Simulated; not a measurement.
Results of r²SCAN+rVV10 (PAW) for spinel CdAl2O4.

Numerical settings: plane-wave cutoff 560 eV, 8×8×8 k mesh, Fermi–Dirac smearing 0.01 eV, scalar-relativistic PAW data made under PBE.

Pressure at four volumes; x = ln(V/10.423 Å³). One pressure is withheld.

| V (Å³/atom) | x | P (GPa) |
|---|---|---|
| 10.006 | -0.0408 | ? |
| 10.214 | -0.0203 | 4.20 |
| 10.423 | 0.0000 | 0.00 |
| 10.840 | 0.0392 | -7.20 |

Problem. Pass a parabola P(x) through the three rows shown, estimate the bulk modulus and its pressure derivative near zero pressure, and predict the withheld pressure.

Solution. Slopes between the rows: (0.00 − (4.20))/(0.0000 − (-0.0203)) = -206.90 and (-7.20 − (0.00))/(0.0392 − (0.0000)) = -183.67 GPa. Their difference over the span 0.0595 is c = 23.23/0.0595 = 390.4 GPa, so P(x) = 4.20 + (-206.90)(x − (-0.0203)) + 390.4 (x − (-0.0203))(x − (0.0000)). At the middle row B = −dP/dx = −[-206.90 + 390.4 × 0.0203] = 199.0 GPa, and B′ = dB/dP = 2c/B = 3.9. At x = -0.0408 the parabola gives 8.77 GPa; the run gives 8.86 GPa. The Birch–Murnaghan fit to the energies at all volumes has B0 = 199 GPa and B′ = 4.2.

The program is a code for electronic structure.
